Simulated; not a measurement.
Consider a 32-atom cell of (Zn,Cd)Se started in the zinc blende structure, site fractions Zn 0.875, Cd 0.125, short-range order -0.05 in the first shell of the mixed sites (0 is random, a negative value favours unlike neighbours), space group Fmm2 at the end, an ordered arrangement that its symmetry holds. Its start:

```xyz
32
Lattice="-5.8011 5.8001 5.8001 5.8011 -5.8010 5.8010 5.8011 5.8010 -5.8010" Properties=species:S:1:pos:R:3 pbc="T T T"
Zn     5.8521     2.9285    -2.9285
Zn     5.8521    -0.0280     0.0280
Zn     5.7568    -2.8819     2.8819
Zn     2.9070     5.8238    -2.9234
Zn    -0.0442    -0.0186     0.0186
Cd     2.8804     2.9270     0.0265
Zn     2.9070    -0.0229     2.9233
Zn     5.7983     2.8742     2.9175
Zn     2.8946    -2.9230     5.7784
Zn    -0.0027     5.8264    -0.0179
Zn    -0.0027     2.8826     2.9259
Zn     2.8946     5.8226     2.9221
Zn    -0.0027     0.0170     5.7747
Zn     2.9070     2.9225     5.7773
Cd    -2.9207     5.7736     2.8731
Zn    -2.8940     2.8768     5.8230
Se     1.4614    -1.4487     4.3622
Se     7.2625     1.4617     1.4518
Se     1.3752     4.4343    -1.5453
Se    -1.4695     1.4498     4.3503
Se     1.3752     1.3552     1.5338
Se     4.4394     4.4424     1.5419
Se     4.3315     1.4498     4.3503
Se    -4.4258     4.2663     4.4449
Se    -1.3616     4.2582     1.3577
Se     1.4614     7.2388     1.4478
Se     1.4614     4.3482     4.3383
Se     4.3529    -4.3507     4.3507
Se     1.3752     1.5444     7.1668
Se     4.3296     4.3400    -4.3400
Se     4.5315     1.4502    -1.4502
Se     4.3296    -1.4395     1.4395
```

The mixing enthalpy is taken against the end members in the zinc blende type (which need not be the stable form of CdSe), relaxed in the same cell and mesh.

These are PBE (plane waves to 420 eV, PAW) values and carry that method's errors. Spin–orbit coupling is left out; PBE gaps are too small against experiment. Its k-point mesh 3×3×3, Fermi–Dirac width 0.01 eV.

| end member | weight | volume per atom (Å³) | PBE gap (eV) |
|---|---|---|---|
| ZnSe | 0.875 | 23.56 | 1.15 |
| CdSe | 0.125 | 29.73 | 0.49 |

Task: Predict the alloy's volume, bond lengths, mixing enthalpy and gap.

Result: The volume per atom is 24.25 Å³ and the Se–Zn bonds is 2.488 Å on average, from 2.468 to 2.504 (56). The Cd–Se bonds comes out as 2.648 Å on average, from 2.643 to 2.651 (8) and the mixing enthalpy per site of the mixed sublattice is 11 meV. The departure of the mean lattice parameter from Vegard's line is under 0.15 %, inside the noise of the relaxations and the PBE gap over the mesh and listed points off it is 1.02 eV.
